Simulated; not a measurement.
Consider the energy of one form of Si over another. The value is E(A) − E(B), in meV per atom.

A: Si (Fd-3m), 34 atoms in the cell; this is a structure built by hand that this text hasn't matched to a measured one, k-point mesh 4×4×4 on the run's own vectors.
```xyz
34
Lattice="0.0000 7.3691 7.3691 7.3691 0.0000 7.3691 7.3691 7.3691 0.0000" Properties=species:S:1:pos:R:3 pbc="T T T"
Si     7.3691     7.3691     7.3691
Si    11.0536    11.0536    11.0536
Si     8.7256     8.7256     6.0125
Si     9.6971     9.6971    12.4101
Si     6.0125     6.0125     6.0125
Si     9.6971    12.4101     9.6971
Si     6.0125     8.7256     8.7256
Si    12.4101    12.4101    12.4101
Si     8.7256     6.0125     8.7256
Si    12.4101     9.6971     9.6971
Si     8.2156     6.5225    10.9873
Si     6.5225     3.7508     6.5225
Si     3.7508     8.2156     8.2156
Si    11.9002    10.2070     7.4354
Si    14.6719    11.9002    11.9002
Si    10.2070    14.6719    10.2070
Si     8.2156     8.2156     3.7508
Si     6.5225    10.9873     8.2156
Si     3.7508     6.5225     6.5225
Si    10.2070    11.9002     7.4354
Si     7.4354    10.2070    11.9002
Si    11.9002     7.4354    10.2070
Si     6.5225     8.2156    10.9873
Si     8.2156    10.9873     6.5225
Si    10.9873     6.5225     8.2156
Si    10.2070    10.2070    14.6719
Si     7.4354    11.9002    10.2070
Si    11.9002    14.6719    11.9002
Si     6.5225     6.5225     3.7508
Si     8.2156     3.7508     8.2156
Si    10.9873     8.2156     6.5225
Si    11.9002    11.9002    14.6719
Si    14.6719    10.2070    10.2070
Si    10.2070     7.4354    11.9002
```

B: Si (diamond, Fd-3m), 2 atoms in the cell, k-point mesh 10×10×10 on the run's own vectors.
```
CELL_PARAMETERS angstrom
      0.00000     2.73485     2.73485
      2.73485     0.00000     2.73485
      2.73485     2.73485     0.00000
ATOMIC_POSITIONS crystal
  Si 0.75000 0.75000 0.75000
  Si 0.50000 0.50000 0.50000
```

Plane-wave PAW calculations with the program, its PAW set soft_1, cutoff 420 eV, 500 eV for r2SCAN. The structures are at rest with PBE; other levels are single points on them. HSE06 runs on coarser k-point meshes, mended by the PBE difference between the two meshes. Neutral cells; Fermi-Dirac smearing of at most 0.05 eV in the solids, energies taken to zero width. The lattices are those relaxed with PBE, so at other levels the solids can be strained, which adds to the spread. Larger cells are relaxed from a start prepared with the learned potential CHGNet, on a coarser mesh till forces fall under 0.03 eV/Å, which some starts already meet. A dispersion term (D3(BJ), or D4 for r2SCAN) was computed beside these levels and is taken off wherever the name lacks it. Space groups of crystals are read within 0.01 Å. No zero-point or thermal terms. Cells are local rest points, mostly with their start's symmetry. No phonons were computed, so the higher form may be unstable once its symmetry is let go.

**Question.** Give the value at the level HSE06.

**Answer.** 65 meV/atom for A less B, so Si (diamond, Fd-3m) (B) lies lower.

**Question.** How does the value move with the functional?

**Answer.** 
```json
[
 {"Functional": "PBE", "value (meV/atom)": "51", "less HSE06": "-14"},
 {"Functional": "r2SCAN", "value (meV/atom)": "81", "less HSE06": "16"}
]
```

The levels shown span 30 meV/atom, from PBE (51) to r2SCAN (81).
